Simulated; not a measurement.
Start of a relaxation of rutile SnO2 (0 0 1) on zinc-blende InSb (0 0 1) (film strained to the substrate, started from cuts of the bulks and a machine-learned relaxation; slabs In4Sb4 and Sn8O16, which can lie off the formulas), prepared with a machine-learned potential:

```
CELL_PARAMETERS angstrom
      4.69343     0.00000    -0.00776
      0.00000     4.69343     0.08870
      0.33699     0.55256    26.59831
ATOMIC_POSITIONS crystal
  In 0.97336 0.07319 0.21591
  In 0.44026 0.79920 0.09502
  In 0.81025 0.02662 0.46640
  In 0.42386 0.50100 0.34158
  Sb 0.93594 0.58481 0.15334
  Sb 0.22913 0.33642 0.03429
  Sb 0.92393 0.54492 0.40293
  Sb 0.46736 0.01780 0.27873
  Sn 0.80978 0.99355 0.59499
  Sn 0.32659 0.49540 0.53393
  O  0.10078 0.67297 0.59530
  O  0.59026 0.84931 0.53295
  O  0.00543 0.19436 0.53269
  O  0.51999 0.31865 0.59750
  Sn 0.79988 0.97110 0.72038
  Sn 0.30077 0.48644 0.65824
  O  0.09143 0.64878 0.72098
  O  0.59764 0.80319 0.65816
  O  0.01415 0.16021 0.65804
  O  0.50695 0.29137 0.72061
  Sn 0.78876 0.94138 0.84584
  Sn 0.29631 0.45469 0.78289
  O  0.08085 0.62098 0.84506
  O  0.58638 0.77880 0.78310
  O  0.00296 0.13435 0.78322
  O  0.50336 0.26811 0.84558
  Sn 0.79770 0.92677 0.97276
  Sn 0.28802 0.43431 0.90679
  O  0.06375 0.56413 0.97077
  O  0.57724 0.75752 0.90916
  O  0.00059 0.10442 0.90700
  O  0.47676 0.24526 0.97069
```

All values below come from PBE (plane waves to 420 eV, PAW). Spin–orbit coupling is left out; the runs are not spin-polarised. Its k-point mesh 5×5×1, Fermi–Dirac width 0.05 eV.

Held fixed: cell quantities a, b, gamma; free forces relaxed under 0.04 eV/Å.

What does it relax into, and how much energy is released?

The energy falls by 0.524 eV, and the end has space group P1.

```
CELL_PARAMETERS angstrom
      4.69316    -0.00115     0.05013
     -0.00004     4.69323     0.09840
      0.66440     0.61337    26.28729
ATOMIC_POSITIONS crystal
  In 0.93668 0.20851 0.21354
  In 0.49673 0.71018 0.08351
  In 0.78100 0.11657 0.46722
  In 0.42279 0.68196 0.33984
  Sb 0.97309 0.72528 0.14898
  Sb 0.17276 0.24942 0.03365
  Sb 0.90624 0.64431 0.40367
  Sb 0.42424 0.19763 0.27622
  Sn 0.83377 0.97136 0.59426
  Sn 0.36274 0.47677 0.53257
  O  0.13473 0.65844 0.59408
  O  0.62791 0.82949 0.53056
  O  0.03814 0.18102 0.53115
  O  0.53790 0.29066 0.59706
  Sn 0.80606 0.94526 0.72083
  Sn 0.31670 0.46166 0.65822
  O  0.10842 0.63352 0.72156
  O  0.62281 0.77009 0.65830
  O  0.02022 0.14428 0.65812
  O  0.50301 0.25527 0.72144
  Sn 0.78045 0.91401 0.84733
  Sn 0.29439 0.42834 0.78377
  O  0.08400 0.60365 0.84724
  O  0.59708 0.73926 0.78463
  O  0.98913 0.11910 0.78460
  O  0.47616 0.22286 0.84746
  Sn 0.75722 0.87483 0.97530
  Sn 0.26657 0.40022 0.90912
  O  0.06789 0.55840 0.97551
  O  0.57466 0.70595 0.91125
  O  0.96485 0.08298 0.91124
  O  0.45210 0.19870 0.97257
```
